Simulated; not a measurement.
# Response to strain in Al2O3

Consider Al2O3 in the corundum structure (space group R-3c, No. 167; a = 4.774 Å, c = 13.015 Å (hexagonal axes)). Axes: x lies along a and z along c of the hexagonal cell.

Strains are applied to the cell and any free atomic positions relax; under biaxial strain the out-of-plane vector relaxes too.

All numbers come from plane-wave PAW DFT at the PBEsol level (unnamed code 420 eV), scalar-relativistic without spin-orbit coupling.

Notes on the quantities. in-plane stress: mean in-plane stress (compression positive).

| variant | out-of-plane strain | band gap | width of the top valence band | in-plane stress |
|---|---|---|---|---|
| base | – | 6.03 eV | 0.63 eV | – |
| biaxial strain −3.00 %, plane normal [001], relaxed out of plane | +1.55 % | 6.54 eV | 0.72 eV | +18.8 GPa |
| biaxial strain −2.25 %, plane normal [001], relaxed out of plane | +1.16 % | 6.43 eV | 0.69 eV | +13.7 GPa |
| biaxial strain −1.50 %, plane normal [001], relaxed out of plane | +0.76 % | 6.32 eV | 0.66 eV | +8.9 GPa |
| biaxial strain −0.75 %, plane normal [001], relaxed out of plane | +0.38 % | 6.19 eV | 0.63 eV | +4.3 GPa |

No phonon test of stability was made.
